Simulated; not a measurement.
**rocksalt CaO (Fm-3m) under biaxial stress in the (111) plane: levels of theory**

```cif
data_CaO
_chemical_formula_sum 'Ca1 O1'
_space_group_name_H-M_alt 'P 1'
_space_group_IT_number 1
_cell_length_a 3.37088
_cell_length_b 3.37088
_cell_length_c 3.37088
_cell_angle_alpha 60.000
_cell_angle_beta 60.000
_cell_angle_gamma 60.000
loop_
_space_group_symop_operation_xyz
  'x, y, z'
loop_
_atom_site_label
_atom_site_type_symbol
_atom_site_fract_x
_atom_site_fract_y
_atom_site_fract_z
_atom_site_occupancy
Ca1 Ca 0.00000 0.00000 0.00000 1
O1 O 0.50000 0.50000 0.50000 1
```

Geometry: cell and atoms relaxed with PBEsol, then loaded (compression positive). The program gave the bands at 2 levels on these cells.

```
Level   gap at -8.80 GPa (eV)  gap unloaded (eV)  gap at 6.60 GPa (eV)
------  ---------------------  -----------------  --------------------
PBE                     3.500              3.648                 3.573
r2SCAN                  4.039              4.195                 4.119
```

### Question
Which carries over between levels, the gap or its change?

### Answer
Loaded minus unloaded: PBE -0.148 and -0.075 eV; r2SCAN -0.156 and -0.076 eV. The unloaded gaps spread over 0.547 eV and the shifts over 0.008 eV, so the levels agree better on the shift. Adding the shifts of PBE to the unloaded gap of r2SCAN gives 4.047 and 4.120 eV, against 4.039 and 4.119 eV computed.

 Gaps are resolved to about 0.01 eV; the mean electron masses of the levels agree within half at each load. Every relaxation keeps the rocksalt phase, so a transition, a distortion that breaks the symmetry or fracture can't show.
